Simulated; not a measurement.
**Sb with two functionals, uniaxial strain ε_yy = +4.19 %**

Base system: Sb (space group R-3m, No. 166; a = 4.3197 Å, c = 11.0234 Å (hexagonal axes); relaxed with 0.1 eV smearing). Axes: x lies along a and z along c of the hexagonal cell.

(Cell as relaxed with PBE-D3(BJ).)

Levels (PAW): PBE-D3(BJ) (420 eV, no SOC); r2SCAN+rVV10 (500 eV, no SOC).

Each level relaxes its own structure.

```json
[
 {"base": "volume per atom", "PBE-D3(BJ)": "29.69 Å³", "r2SCAN+rVV10": "30.63 Å³"},
 {"base": "lattice parameter a", "PBE-D3(BJ)": "4.320 Å", "r2SCAN+rVV10": "4.326 Å"},
 {"base": "band gap", "PBE-D3(BJ)": "zero", "r2SCAN+rVV10": "zero"}
]
```

One thing is altered: uniaxial strain ε_yy = +4.19 %, all other strain components held at zero; the atoms relax in the strained cell.

| quantity | PBE-D3(BJ) | r2SCAN+rVV10 |
|---|---|---|
| energy relative to the base (free energy F) | +15 meV/atom | … |
| largest internal atomic displacement | 0.025 Å | … |
| stress (xx, yy, zz, yz, xz, xy; compression positive) | (-1.1, -3.6, -1.0, -0.7, 0.0, 0.0) GPa | … |

Question: Predict the r2SCAN+rVV10 column.

Answer: 
- energy relative to the base (free energy F), r2SCAN+rVV10: +15 meV/atom
- largest internal atomic displacement, r2SCAN+rVV10: 0.021 Å
- stress (xx, yy, zz, yz, xz, xy; compression positive), r2SCAN+rVV10: (-1.1, -3.6, -0.8, -0.6, 0.0, 0.0) GPa

The two agree on the energy relative to the base. Neither level is exact; r2SCAN+rVV10 is the comparison here, not a measurement.

Spin-orbit coupling, missing from the scalar runs, can matter with Sb. No phonon test of stability was made.
